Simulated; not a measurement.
Worked example: self-consistent single point of CdHgSe2 (Pmm2, 4 atoms in the cell) in the unnamed code.

Level of theory: LDA (PW92), default PAW files made with PBE (plane waves; the unnamed code).

```
CELL_PARAMETERS angstrom
      4.34241     0.00000     0.00000
      0.00000     4.34241     0.00000
      0.00000     0.00000     6.12844
ATOMIC_POSITIONS crystal
  Cd 0.50000 0.50000 0.50816
  Hg 0.00000 0.00000 0.00000
  Se 0.00000 0.50000 0.25301
  Se 0.50000 0.00000 0.74699
```

Reference input (self-consistent single point, DFT, LDA (PW92), plane waves, default PAW files made with PBE): basis.ecutwfc = 30.9 Ry; kpoints.mp_grid.grid = 7 7 5; hamiltonian.xc = lda; hamiltonian.pseudopotentials = {kind: paw} (the program's default PAW files); scf.occupations.method = gaussian; scf.occupations.width = 0.0073 Ry. This run's input differs from it in these lines:

Unnamed-code input:
```diff
@@ -13,3 +13,3 @@
 kpoints:
-  mp_grid: { grid: [7, 7, 5] }
+  mp_grid: { grid: [9, 9, 7], shift: [0.5, 0.5, 0.5] }
 hamiltonian:
```

Output, abridged:

```
SCF iter   1: F=—  HF=-32408.237711 eV  |F-HF|=—  |Δ(HF+E_count)|=         —  Δρ=6.14e-3  dr2=3.55e-2  ethr=1.77e-3  ⟨swp⟩=6.8  Hψ=16305  notcnv=0  defer=23
all-band conjugate gradients solve this SCF's bands
preconditioner: auto → Resta (q_TF=auto, 2.521 Å⁻¹)
SCF iter   2: F=—  HF=-32408.228949 eV  |F-HF|=—  |Δ(HF+E_count)|=   8.76e-3  Δρ=2.83e-3  dr2=8.02e-3  ethr=4.93e-5  ⟨swp⟩=2.4  Hψ=7347  notcnv=0  defer=37
   [... lines left out ...]
SCF iter   4: F=—  HF=-32408.227267 eV  |F-HF|=—  |Δ(HF+E_count)|=   3.18e-5  Δρ=2.00e-4  dr2=5.84e-5  ethr=1.27e-6  ⟨swp⟩=2.0  Hψ=4643  notcnv=0  defer=37
SCF iter   5: F=—  HF=-32408.227314 eV  |F-HF|=—  |Δ(HF+E_count)|=   4.71e-5  Δρ=6.70e-5  dr2=5.84e-6  ethr=8.11e-8  ⟨swp⟩=2.0  Hψ=5127  notcnv=0  defer=37
SCF iter   6: F=—  HF=-32408.227316 eV  |F-HF|=—  |Δ(HF+E_count)|=   1.53e-6  Δρ=1.85e-5  dr2=4.88e-7  ethr=8.11e-9  ⟨swp⟩=2.0  Hψ=7215  notcnv=0  defer=37
SCF iter   7: F=-32408.227316 eV  HF=-32408.227316 eV  |F-HF|=2.59e-8  |Δ(HF+E_count)|=   1.93e-7  Δρ=5.10e-6  dr2=3.00e-8  ethr=1.39e-10  ⟨swp⟩=8.5  Hψ=19293  notcnv=0
SCF 1 converged in 7 iterations: F = -32408.227316 eV  dr2 = 3.00e-8
Free energy (F): -32408.227316 eV
Internal energy: -32408.227315 eV  (E = F + TS)
E sigma→0 (E₀):  -32408.227316 eV
Entropy (-TS):   -0.000000 eV (-0.000 meV/atom)
Fermi energy:    7.670896 eV
--- Forces (eV/Å), atoms counted from 1 ---
  atom   1  Cd     0.00000000     0.00000000    -0.28429980
  atom   2  Hg     0.00000000     0.00000000     0.08057553
  atom   3  Se     0.00000000     0.00000000     0.09115423
  atom   4  Se     0.00000000     0.00000000     0.11254751
--- Stress (GPa, compression-positive) ---
       -2.851392       0.000000       0.000000
        0.000000      -2.207047       0.000000
        0.000000       0.000000      -2.556734
  P = ⅓ Tr σ = -2.5384 GPa (-25.384 kbar)
  The stress holds the Pulay correction. Without it, at fixed plane waves, as pw.x and ABINIT print it: P = -2.5648 GPa
```

The run converged in 7 iterations. Against the reference run the free energy is nearly the same (within 1 meV/atom), the pressure hardly changes (-2.53 to -2.54 GPa), the largest force stays at 0.284 eV/Å and the gap read on the mesh is 0.58 eV, against 0.02 eV before. That wider gap is an artefact of the mesh: the shifted points miss Γ, where the reference run finds the bands almost touching.

The starting cell comes from a database of computed structures (which also holds hypothetical and non-ambient phases and stackings), without a prior relaxation at this level. Its lattice was rescaled by up to half a per cent. One atom was moved a little off its site on purpose. The unnamed code's pressure includes its estimate of the finite-basis (Pulay) stress.
